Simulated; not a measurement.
## How far PBE and PBEsol part for GaN, x(In) = 0.75, 8 atoms, Cm

The reference is GaN in the wurtzite structure (space group P6_3mc, No. 186; a = 3.2184 Å, c = 5.2432 Å).

(Cell as relaxed with PBE.)

Levels (PAW): PBE (420 eV, without spin-orbit coupling); PBEsol (420 eV, no spin-orbit coupling).

Each level relaxes its own structure.

```
base                      PBE    PBEsol
-------------------  --------  --------
volume per atom      11.76 Å³  11.37 Å³
lattice parameter a   3.218 Å   3.183 Å
band gap              1.71 eV   1.88 eV
```

The change: a fraction x = 0.75 of the Ga sites is given to In, ordered in a cell of 8 atoms (starting symmetry Cm) and fully relaxed.

```csv
quantity,PBE,PBEsol
mixing energy (to 0.01 eV only: unlike meshes or grids),+0.04 eV/atom,?
shortest interatomic distance,1.993 Å,?
```

Question: Predict the PBEsol column.

Answer: 
- mixing energy (to 0.01 eV only: unlike meshes or grids), PBEsol: +0.04 eV/atom
- shortest interatomic distance, PBEsol: 1.968 Å

PBE's shortest interatomic distance lies 0.025 Å above PBEsol's (1.3 %); the two agree on the mixing energy. Neither level is exact; PBEsol is the comparison here, not a measurement.

Each cell is one ordered arrangement of few atoms, which overstates ordering effects compared with a random alloy. Whether these cells are dynamically stable was not tested. The final runs are not spin-polarised. A zero or small gap of In3GaN4 and InN can be the functional's error rather than a property of the material.
